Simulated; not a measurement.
**One H2O on a flat layer of composition BP (32 atoms a cell), a constructed model, named by its composition alone, at the in-plane lattice given, started with O 2.9 Å from B**

All values below come from PBE with D3(BJ) dispersion (plane waves to 420 eV, PAW).

Model: 35-atom slab, 3x3x1 mesh, Fermi-Dirac 0.025 eV, dipole correction, all atoms relaxed; no symmetry held; no spin, no spin-orbit, no U.

End structure:

```
CELL_PARAMETERS angstrom
     12.85200     0.00000     0.00000
     -6.42600    11.13016     0.00000
      0.00000     0.00000    20.50000
ATOMIC_POSITIONS crystal
  B  0.00073 0.00020 0.39079
  P  0.08404 0.16686 0.39069
  B  0.00070 0.25019 0.39063
  P  0.08404 0.41684 0.39064
  B  0.00074 0.50019 0.39069
  P  0.08406 0.66686 0.39073
  B  0.00078 0.75022 0.39068
  P  0.08405 0.91686 0.39079
  B  0.25071 0.00017 0.39071
  P  0.33401 0.16685 0.39040
  B  0.25067 0.25015 0.39012
  P  0.33390 0.41678 0.38932
  B  0.25068 0.50019 0.39015
  P  0.33400 0.66682 0.39049
  B  0.25071 0.75019 0.39075
  P  0.33403 0.91684 0.39084
  B  0.50067 0.00015 0.39082
  P  0.58402 0.16681 0.39068
  B  0.50065 0.25008 0.39021
  P  0.58404 0.41679 0.38957
  B  0.50055 0.50006 0.38904
  P  0.58399 0.66681 0.38996
  B  0.50057 0.75019 0.39051
  P  0.58399 0.91681 0.39091
  B  0.75067 0.00015 0.39081
  P  0.83402 0.16682 0.39079
  B  0.75070 0.25017 0.39064
  P  0.83405 0.41685 0.39064
  B  0.75075 0.50020 0.39022
  P  0.83409 0.66687 0.39039
  B  0.75080 0.75020 0.39048
  P  0.83404 0.91683 0.39092
  O  0.47859 0.51029 0.56197
  H  0.50284 0.53799 0.51745
  H  0.50192 0.44986 0.56777
```

* **adsorption energy against H2O(g)**: -123 meV
* **gap of the slab on its k-mesh**: 0.89 eV
* **highest filled level below the top vacuum level**: 5.45 eV
* **shift of the top vacuum level against the bottom one, from the clean slab's**: 0.33 eV
* **height of the binding atom over the top host atoms**: 3.516 Å
* **nearest host atoms of the binding atom**: B at 3.56 Å, P at 3.90 Å, P at 3.95 Å
* **host atoms bonded to the adsorbate at the end**: none within bonding distance
* **largest move of a host atom from the clean slab**: 0.06 Å
* **cost**: very roughly 90 core-minutes

More negative is more strongly bound.
